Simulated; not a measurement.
An input (DFT with r2SCAN+rVV10, PAW potentials and a 500 eV plane-wave cutoff, no spin-orbit coupling):

Input:
```yaml
crystal:
  lattice:
    - [3.6303250474, 0, 0]
    - [-1.8151625237, 3.143953715, 0]
    - [0, 0, 5.8790078471]
  atoms:
    - { symbol: Hf, position: [0, 0, 0] }
    - { symbol: S, position: [0.3333333333, 0.6666666667, 0.2445992148] }
    - { symbol: S, position: [0.6666666667, 0.3333333333, 0.7554007852] }
basis: { ecutwfc: 500, ecutrho_ratio: 4, xc_grid: 4, fft_grid_basis: typed }
kpoints: { mp_grid: { grid: [19, 19, 10] } }
hamiltonian:
  xc: r2scan
  dispersion: rvv10
  pseudopotentials: { kind: paw }
total_charge: -0.100651
scf: { occupations: { method: fermi_dirac, width: 0.0259 }, convergence: { dr2_threshold: 0.0000000003 } }
relax: { f_tol: 0.005, max_steps: 30 }
output: { forces: true, stress: true }
checkpoint: { write: state.ck, write_every: 1000 }
```

### Question
Which symmetry and how many k-points will the program report, and about how many plane waves at Γ?

### Answer
Space group P-3m1 (ITA 164) with 12 operations, k-points 360 of 3610, and 1737 plane waves at Γ.

Charged cell with a jellium background: band edges are those of the host's band count, energies are not comparable with the neutral cell, and many-body gap narrowing is missing. Whether these cells are dynamically stable was not tested. The cell was made from HfS2 in the CdI2 type structure (space group P-3m1, No. 164; layered, stacked along the Cartesian z axis) by this change: electrons 1.5×10^21 cm⁻³.
